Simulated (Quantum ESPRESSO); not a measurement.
# A self-consistent single point of KTaO₃ (Pm-3m, 5 atoms in the cell) with Quantum ESPRESSO

Method: PBEsol, PseudoDojo standard norm-conserving (PBESOL) pseudopotentials (plane waves; Quantum ESPRESSO).

Input:

```fortran
&CONTROL
   calculation = 'scf'
   outdir = './tmp/'
   pseudo_dir = './'
   tprnfor = .true.
   tstress = .true.
/
&SYSTEM
   ibrav = 1
   celldm(1) = 7.5492291007
   nat = 5
   ntyp = 3
   ecutwfc = 85
   occupations = 'fixed'
   nbnd = 22
/
&ELECTRONS
   conv_thr = 1.0d-10
   mixing_beta = 0.3
/
ATOMIC_SPECIES
K     39.0983  K.upf
Ta   180.9479  Ta.upf
O     15.9990  O.upf
ATOMIC_POSITIONS {angstrom}
K     1.9974400000    1.9974400000    1.9974400000
Ta    0.0000000000    0.0000000000    0.0000000000
O     0.0000000000    1.9974400000    0.0000000000
O     1.9974400000    0.0000000000    0.0000000000
O     0.0000000000    0.0000000000    1.9974400000
K_POINTS {automatic}
6 6 6  0 0 0
```

Log, with long lists cut:

```
     G-vector sticks info
     --------------------
     sticks:   dense  smooth     PW     G-vecs:    dense   smooth      PW
     Sum        1549    1549    437                45553    45553    7123

     bravais-lattice index     =            1
     lattice parameter (alat)  =       7.5492  a.u.
     unit-cell volume          =     430.2371 (a.u.)^3
     number of atoms/cell      =            5
     number of atomic types    =            3
     number of electrons       =        40.00
     number of Kohn-Sham states=           22
     kinetic-energy cutoff     =      85.0000  Ry
     charge density cutoff     =     340.0000  Ry
     scf convergence threshold =      1.0E-10
     mixing beta               =       0.3000
     number of iterations used =            8  plain     mixing
     Exchange-correlation= PBESOL
                           (   1   4  10   8   0   0   0)

     crystal axes: (cart. coord. in units of alat)
               a(1) = (   1.000000   0.000000   0.000000 )
               a(2) = (   0.000000   1.000000   0.000000 )
               a(3) = (   0.000000   0.000000   1.000000 )

     reciprocal axes: (cart. coord. in units 2 pi/alat)
               b(1) = (  1.000000  0.000000  0.000000 )
               b(2) = (  0.000000  1.000000  0.000000 )
               b(3) = (  0.000000  0.000000  1.000000 )

     ./K.upf
     Pseudo is Norm-conserving + core correction, Zval =  9.0
     Using radial grid of 2250 points,  6 beta functions with:

     ./Ta.upf
     Pseudo is Norm-conserving + core correction, Zval = 13.0
     Using radial grid of 1432 points,  8 beta functions with:

     ./O.upf
     Pseudo is Norm-conserving + core correction, Zval =  6.0
     Using radial grid of  936 points,  5 beta functions with:

     atomic species   valence    mass     pseudopotential
     K                 9.00    39.09830     K ( 1.00)
     Ta               13.00   180.94790     Ta( 1.00)
     O                 6.00    15.99900     O ( 1.00)

     48 Sym. Ops., with inversion, found

   Cartesian axes

     site n.     atom                  positions (alat units)
         1        K      tau(   1) = (   0.5000000   0.5000000   0.5000000  )
         2        Ta     tau(   2) = (   0.0000000   0.0000000   0.0000000  )
         3        O      tau(   3) = (   0.0000000   0.5000000   0.0000000  )
         4        O      tau(   4) = (   0.5000000   0.0000000   0.0000000  )
         5        O      tau(   5) = (   0.0000000   0.0000000   0.5000000  )

     number of k points=    20
                       cart. coord. in units 2pi/alat
        k(    1) = (   0.0000000   0.0000000   0.0000000), wk =   0.0092593
        k(    2) = (   0.0000000   0.0000000   0.1666667), wk =   0.0555556
        k(    3) = (   0.0000000   0.0000000   0.3333333), wk =   0.0555556
   [... 17 lines left out ...]

     Dense  grid:    45553 G-vectors     FFT dimensions: (  45,  45,  45)

     Initial potential from superposition of free atoms

     starting charge      39.9802, renormalised to      40.0000

     Self-consistent Calculation

     iteration #  1     ecut=    85.00 Ry     beta= 0.30
     Davidson diagonalization with overlap
     ethr =  1.00E-02,  avg # of iterations =  2.0

     total energy              =    -289.30484396 Ry
     estimated scf accuracy    <       1.60981817 Ry

     iteration #  2     ecut=    85.00 Ry     beta= 0.30
     Davidson diagonalization with overlap
     ethr =  4.02E-03,  avg # of iterations =  2.0

     total energy              =    -289.56665014 Ry
     estimated scf accuracy    <       0.05182885 Ry

     iteration #  3     ecut=    85.00 Ry     beta= 0.30
     Davidson diagonalization with overlap
     ethr =  1.30E-04,  avg # of iterations =  4.8

     total energy              =    -289.58048871 Ry
     estimated scf accuracy    <       0.03339441 Ry

   [... 12 blocks of this kind left out ...]

     iteration # 16     ecut=    85.00 Ry     beta= 0.30
     Davidson diagonalization with overlap
     ethr =  5.52E-12,  avg # of iterations =  3.5

     total energy              =    -289.59028386 Ry
     estimated scf accuracy    <          2.7E-10 Ry

     iteration # 17     ecut=    85.00 Ry     beta= 0.30
     Davidson diagonalization with overlap
     ethr =  6.64E-13,  avg # of iterations =  1.9

     End of self-consistent calculation

          k = 0.0000 0.0000 0.0000 (  5695 PWs)   bands (ev):

   -58.9551 -25.4575 -25.4575 -25.4575 -18.5370  -8.8273  -8.1111  -8.1111
    -2.1618  -2.1618  -2.1618   6.1270   6.1270   6.1270   7.5034   7.5034
     7.5034   7.9218   7.9218   7.9218  10.6979  10.6979

          k = 0.0000 0.0000 0.1667 (  5670 PWs)   bands (ev):

   -58.9549 -25.4798 -25.4566 -25.4566 -18.5299  -8.7583  -8.1051  -7.9583
    -2.1520  -2.1520  -2.1251   5.4496   6.0970   6.0970   7.1013   7.1013
     7.2594   7.3795   7.8102   7.8102  10.7367  11.4955

   [... 18 blocks of this kind left out ...]

     highest occupied, lowest unoccupied level (ev):     8.5623   10.6979

!    total energy              =    -289.59028386 Ry
     estimated scf accuracy    <          8.9E-11 Ry

     The total energy is the sum of the following terms:
     one-electron contribution =     -72.41642312 Ry
     hartree contribution      =      56.73913962 Ry
     xc contribution           =     -66.89007928 Ry
     ewald contribution        =    -207.02292109 Ry

     convergence has been achieved in  17 iterations

     Forces acting on atoms (cartesian axes, Ry/au):

     atom    1 type  1   force =     0.00000000    0.00000000    0.00000000
   [... zero for the other atoms too ...]

     Total force =     0.000000     Total SCF correction =     0.000000

          total   stress  (Ry/bohr**3)                   (kbar)     P=      -26.43
  -0.00017970   0.00000000   0.00000000          -26.43        0.00        0.00
   0.00000000  -0.00017970   0.00000000            0.00      -26.43        0.00
   0.00000000   0.00000000  -0.00017970            0.00        0.00      -26.43

   JOB DONE.
```

The run converged in 17 iterations.

The starting cell comes from a database of computed structures (which also holds hypothetical and non-ambient phases and stackings), without a prior relaxation at this level. Spin-orbit coupling is off.

Cost on one core of a shared machine: roughly 40 s.
